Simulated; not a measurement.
Effect of 1 layer on GaP

Consider GaP in the zinc blende structure (space group F-43m, No. 216; a = 5.506 Å). Axes: x, y, z lie along the cube axes.

It is then changed as follows: a free-standing slab of 1 layer (2 atoms, 2 a layer) is cut normal to [110], with 15 Å of vacuum and the in-plane cell held at bulk.

Computed with DFT with PBE, PAW potentials and a 420 eV plane-wave cutoff, no SOC, earlier PAW set. Settings: 9×6×1 k-points, 0.05 eV Fermi–Dirac smearing, for the changed cell.

* **Layer's space group (with vacuum)**: Pmm2 (No. 25)
* **Shortest interatomic distance**: 2.191 Å (base 2.384 Å)
* **Band gap**: zero (base 1.58 eV)

Stability against distortions was not tested. All final runs are without spin polarisation. The zero or small gap of GaP can change with the level of theory.
